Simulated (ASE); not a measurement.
TiB2 (AlB2 type), cell Ti36B72, begun in the crystal structure [in the run: mean temperature 299 K (target 300 K); density 4.45 g/cm³]; MD at a mean temperature of 299 K and a mean pressure of 0.1 GPa, 1.7 ps sampled (in preparation the cell's angles were held).

Nuclei are classical, so zero-point motion is missing.

### Question
Predict the mean vibrational (phonon) frequency; list of vibrational (phonon) peaks (above a quarter of the tallest; of peaks within two resolution widths the taller alone) from the machine-learned potential CHGNet 0.3.0 run with ASE.

### Answer

- mean vibrational (phonon) frequency = 11.3 THz
- list of vibrational (phonon) peaks (above a quarter of the tallest; of peaks within two resolution widths the taller alone) = 4.9, 8.8, 11.9, 21.0 THz (resolution 1.2 THz)
